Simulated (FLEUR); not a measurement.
## Tetragonal strain at fixed volume: zinc-blende InP (space group 216) (FLEUR, LDA)

```
CELL_PARAMETERS angstrom
      0.00000     2.84100     3.06519
      2.84100     0.00000     3.06519
      2.84100     2.84100     0.00000
ATOMIC_POSITIONS crystal
  In 0.00000 0.00000 0.00000
  P  0.75000 0.75000 0.75000
```

Level of theory: LDA (Perdew-Zunger), all-electron FLAPW (FLEUR), scalar-relativistic valence (FLEUR). Settings: Kmax = 5.13 1/bohr; GmaxXC = 25.6 1/bohr; xcFunctional = pz; jspins = 1; l_soc = F; mode = hist; fermiSmearingEnergy = 0.00036749 Htr; mesh (inpgen div1-3) = 12 12 12; inpgen gamma flag = true; Gmax = 25.6 1/bohr; numbands = 0; maxIterBroyd = 99; imix = Anderson; alpha = 0.05; precondParam = 0; minDistance = 1e-05 me/bohr^3. The cell above is the first row's. The rows deform the cubic crystal at fixed volume: two cube axes by 1 + δ, the third by (1 + δ)⁻². E is the free energy at the stated smearing above the cubic cell, and y = E/δ². In all rows fractional positions and the k mesh are held.

| δ (%) | y (meV/atom per %²) |
|---|---|
| -2.5 | 2.298 |
| -2.0 | 2.242 |
| -1.5 | 2.187 |
| -1.0 | 2.133 |
| 1.0 | 1.930 |
| 1.5 | 1.882 |
| 2.0 | 1.835 |
| 2.5 | ? |

Question: Fit y against δ with a straight line, and predict the withheld value at δ = 2.5.

Answer: Means: δ -0.35714, y 2.0724. About the means, the sum of products is -2.0384 and the sum of squares of δ is 19.857; the slope is their ratio. Least squares gives y = 2.0358 - 0.10265·δ. Residuals (row less fit): 0.0056, 0.0009, -0.0028, -0.0055, -0.0032, 0.0002, 0.0045; standard error 0.0045 (degrees of freedom: 5). To second order E = 3(C11 - C12)·V·δ², so the intercept gives, with V = 24.740 Å^3/atom and δ in per cent, C11 - C12 = 2.0358 × 10⁴ × 0.160218 / (3 × 24.740) = 44 GPa. The slope measures the third-order term; a fourth-order term enters the intercept as a small bias. At the withheld row, y = 2.0358 - 0.10265 × 2.5 = 1.7792 meV/atom per %². The calculation gives 1.790 meV/atom per %², 0.0108 meV/atom per %² above the prediction (2.1 % of the range of y in the table). The row lies outside the fitted rows, so this is an extrapolation. From the scatter of the fitted rows alone, a prediction at this place has a standard error of 0.0056 meV/atom per %², so the miss is 1.9 times that.

Carrying the step between the two nearest rows on in a straight line would have given 1.788, off by 0.002; series whose last step already gives the withheld value aren't shown. The reference cell has the volume at which an earlier scan in this program and functional put its minimum by a fit (its basis settings may differ). The runs keep the symmetry of the cell, so they don't test it for distortions. Values depend on the basis (sphere radii, cutoffs, local orbitals), which need not be converged. Cutoffs and mesh are single choices, not tested for convergence of this quantity. Series with a scatter that would blur these digits, or in which a gap closes, are not shown. Strain series were run only where this level's volume lies within 10 % of a first guess from the measured size.
